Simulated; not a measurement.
Consider LiNbO$_{3}$ in its paraelectric high-temperature structure (space group R-3c, No. 167; a = 5.1823 Å, c = 13.6476 Å (hexagonal axes)), held here by symmetry; the stable phase at room temperature is the ferroelectric R3c one. Axes: x lies along a and z along c of the hexagonal cell.

Calculations: PBEsol (PAW; 420 eV plane waves; no spin-orbit coupling).

For the base:

The valley order is F (1/2, 0, 1/2) 2.55 eV; Γ 2.60 eV.

One thing is altered: uniaxial stress, 0.5 GPa compression along z; all other stress components relax to zero.

Q: How does this affect the energy relative to the base, valley order and strain response?

A: The energy is nearly the same; the valley order (the lowest conduction-band minima on the path, energy above the VBM, named in the base's zone) goes from F (1/2, 0, 1/2) 2.55 eV; Γ 2.60 eV to F (1/2, 0, 1/2) 2.56 eV; Γ 2.61 eV; the strain response (xx, yy, zz) amounts to (+0.06, +0.06, −0.23) %.

The levels and masses belong to the bands next to the band gap. Stability under load was not tested beyond the relaxation.
